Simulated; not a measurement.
Bond-angle distributions (per cent of the angles at each element, bins of 10°) of a relaxed model of amorphous titania (Ti₄₈O₉₆) at 3.41 g/cm³. Method: PBE, scalar-relativistic without spin-orbit coupling (plane waves to 420 eV, PAW).

It comes from a melt-quench run on a machine-learned potential (CHGNet), relaxed afterwards by DFT. O atoms were pushed apart under 1.9 Å during the dynamics, to hinder bonds among them. The hot cell started wider than the set density and was brought back towards it in steps. It is the lowest in DFT energy of 4 quenches. It is a model cell: composition and starting density were chosen by hand, and all elements were melted together. No dispersion term was used. Its density started from a set value of 3.41 and ended at 3.41 g/cm³. The quench (nominally 240 K/ps over its main leg) was far faster than any real one, so the model tends to hold more defects than a real film. A cell of this size samples the disorder only roughly. The volume was held where the preparation left it and the shape relaxed, at a PBE pressure of 2.1 GPa. Stress components on the final sampling reach 2.1 GPa.

Cut-offs for bonds: Ti-Ti 3.12 Å, Ti-O 2.54 Å, O-O 1.58 Å. Two cations that share two anions don't count as bonded, nor two that share one unless they lie closer than Ti-Ti 3.04 Å.

```
angle (°)  at Ti  at O
---------  -----  ----
50-60          0     0
60-70          0     0
70-80         15     1
80-90         17     2
90-100        19    18
100-110       17    19
110-120       10    10
120-130        4    12
130-140        3    16
140-150        3    10
150-160        6     8
160-170        4     2
170-180        1     0
```

They go with these counts of neighbours within the cut-offs, cation contacts included: Ti mean 5.1, most often 5; O mean 2.6, most often 3.
